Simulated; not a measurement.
Start of a relaxation of (SiC)14/(AlN)4 zinc blende (110) superlattice on SiC (AlN held in this type, which need not be the stable form):

```yaml
crystal:
  lattice:
    - [3.09705, 0.00000, 0.00000]
    - [0.00000, 4.37979, 0.00000]
    - [0.00000, 0.00000, 27.92158]
  atoms:
    - { symbol: Si, position: [0.00000, 0.00000, 0.00000] }
    - { symbol: C, position: [0.50000, 0.25000, 0.00000] }
    - { symbol: Si, position: [0.50000, 0.50000, 0.05546] }
    - { symbol: C, position: [0.00000, 0.75000, 0.05546] }
    - { symbol: Si, position: [0.00000, 0.00000, 0.11092] }
    - { symbol: C, position: [0.50000, 0.25000, 0.11092] }
    - { symbol: Si, position: [0.50000, 0.50000, 0.16638] }
    - { symbol: C, position: [0.00000, 0.75000, 0.16638] }
    - { symbol: Si, position: [0.00000, 0.00000, 0.22184] }
    - { symbol: C, position: [0.50000, 0.25000, 0.22184] }
    - { symbol: Si, position: [0.50000, 0.50000, 0.27730] }
    - { symbol: C, position: [0.00000, 0.75000, 0.27730] }
    - { symbol: Si, position: [0.00000, 0.00000, 0.33276] }
    - { symbol: C, position: [0.50000, 0.25000, 0.33276] }
    - { symbol: Si, position: [0.50000, 0.50000, 0.38822] }
    - { symbol: C, position: [0.00000, 0.75000, 0.38822] }
    - { symbol: Si, position: [0.00000, 0.00000, 0.44368] }
    - { symbol: C, position: [0.50000, 0.25000, 0.44368] }
    - { symbol: Si, position: [0.50000, 0.50000, 0.49914] }
    - { symbol: C, position: [0.00000, 0.75000, 0.49914] }
    - { symbol: Si, position: [0.00000, 0.00000, 0.55460] }
    - { symbol: C, position: [0.50000, 0.25000, 0.55460] }
    - { symbol: Si, position: [0.50000, 0.50000, 0.61006] }
    - { symbol: C, position: [0.00000, 0.75000, 0.61006] }
    - { symbol: Si, position: [0.00000, 0.00000, 0.66552] }
    - { symbol: C, position: [0.50000, 0.25000, 0.66552] }
    - { symbol: Si, position: [0.50000, 0.50000, 0.72098] }
    - { symbol: C, position: [0.00000, 0.75000, 0.72098] }
    - { symbol: Al, position: [0.00000, 0.00000, 0.77665] }
    - { symbol: N, position: [0.50000, 0.25000, 0.77665] }
    - { symbol: Al, position: [0.50000, 0.50000, 0.83254] }
    - { symbol: N, position: [0.00000, 0.75000, 0.83254] }
    - { symbol: Al, position: [0.00000, 0.00000, 0.88843] }
    - { symbol: N, position: [0.50000, 0.25000, 0.88843] }
    - { symbol: Al, position: [0.50000, 0.50000, 0.94432] }
    - { symbol: N, position: [0.00000, 0.75000, 0.94432] }
```

Level of theory: PBE (plane waves to 420 eV, PAW). No spin–orbit coupling. Its k-point mesh 8×6×1, Fermi–Dirac width 0.01 eV.

Held fixed: cell quantities a, b, angles; free forces relaxed under 0.02 eV/Å.

Problem. What does it relax into, and how much energy is released?

Solution. The energy falls by 0.300 eV, and the end has space group Pmn2_1, which the start had and the run cannot lower.

```yaml
crystal:
  lattice:
    - [3.09705, 0.00000, 0.00000]
    - [0.00000, 4.37979, 0.00000]
    - [0.00000, 0.00000, 27.91115]
  atoms:
    - { symbol: Si, position: [0.00000, 0.00179, 0.00043] }
    - { symbol: C, position: [0.50000, 0.24077, 0.00073] }
    - { symbol: Si, position: [0.50000, 0.49139, 0.05549] }
    - { symbol: C, position: [0.00000, 0.74145, 0.05480] }
    - { symbol: Si, position: [0.00000, 0.99218, 0.11070] }
    - { symbol: C, position: [0.50000, 0.24228, 0.11105] }
    - { symbol: Si, position: [0.50000, 0.49181, 0.16639] }
    - { symbol: C, position: [0.00000, 0.74189, 0.16620] }
    - { symbol: Si, position: [0.00000, 0.99207, 0.22174] }
    - { symbol: C, position: [0.50000, 0.24203, 0.22186] }
    - { symbol: Si, position: [0.50000, 0.49197, 0.27730] }
    - { symbol: C, position: [0.00000, 0.74198, 0.27723] }
    - { symbol: Si, position: [0.00000, 0.99201, 0.33273] }
    - { symbol: C, position: [0.50000, 0.24200, 0.33278] }
    - { symbol: Si, position: [0.50000, 0.49201, 0.38825] }
    - { symbol: C, position: [0.00000, 0.74200, 0.38820] }
    - { symbol: Si, position: [0.00000, 0.99197, 0.44368] }
    - { symbol: C, position: [0.50000, 0.24198, 0.44374] }
    - { symbol: Si, position: [0.50000, 0.49207, 0.49923] }
    - { symbol: C, position: [0.00000, 0.74203, 0.49912] }
    - { symbol: Si, position: [0.00000, 0.99181, 0.55459] }
    - { symbol: C, position: [0.50000, 0.24189, 0.55478] }
    - { symbol: Si, position: [0.50000, 0.49218, 0.61028] }
    - { symbol: C, position: [0.00000, 0.74228, 0.60993] }
    - { symbol: Si, position: [0.00000, 0.99139, 0.66549] }
    - { symbol: C, position: [0.50000, 0.24145, 0.66618] }
    - { symbol: Si, position: [0.50000, 0.50179, 0.72055] }
    - { symbol: C, position: [0.00000, 0.74077, 0.72025] }
    - { symbol: Al, position: [0.00000, 0.01798, 0.77623] }
    - { symbol: N, position: [0.50000, 0.27818, 0.77570] }
    - { symbol: Al, position: [0.50000, 0.52914, 0.83218] }
    - { symbol: N, position: [0.00000, 0.77909, 0.83335] }
    - { symbol: Al, position: [0.00000, 0.02914, 0.88880] }
    - { symbol: N, position: [0.50000, 0.27909, 0.88763] }
    - { symbol: Al, position: [0.50000, 0.51798, 0.94475] }
    - { symbol: N, position: [0.00000, 0.77818, 0.94528] }
```
